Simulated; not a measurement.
The starting structures come from a database of crystals and need not be the phases stable at ambient conditions.

 Where the default PAW files enter, the runs use the earlier of the program's two default sets.

By LDA and PBEsol, the system below comes out a metal.

Here is the system:

```xyz
4
Lattice="3.2225 0.0000 0.0000 0.0000 5.9380 0.0000 0.0000 0.0000 5.9204" Properties=species:S:1:pos:R:3 pbc="T T T"
In     3.1941     0.0000     0.0000
In     0.0284     2.9690     2.9602
Sb     2.3299     2.9690     0.0000
Sb     0.8926     0.0000     2.9602
```

Space group of this cell: Pmmn. The cell is taken as given; by PBEsol its mean pressure is -2.8 GPa.

The current runs along the normal of the first two printed vectors. All runs by the program, plane waves and PAW, without spin-orbit coupling; the base is PBEsol.

```tsv
run	mean pressure (GPa)	G/A, both spins (10¹⁵ S/m²)
base	-2.8	0.61
all lengths scaled by 0.98	0.2	0.65
all lengths scaled by 1.02	-4.9	0.59
lda in place of pbesol	-4.2	0.60
lengths across the current scaled by 0.98, ions clamped	-0.9	(withheld)
lengths across the current scaled by 1.02, ions clamped	-4.3	0.58
lengths along the current scaled by 0.97, ions clamped	-1.3	(withheld)
lengths along the current scaled by 1.03, ions clamped	-3.9	0.60
```

### Question
Some entries are withheld; supply them.

### Answer

- lengths across the current scaled by 0.98, ions clamped, G/A, both spins (10¹⁵ S/m²): 0.63
- lengths along the current scaled by 0.97, ions clamped, G/A, both spins (10¹⁵ S/m²): 0.62
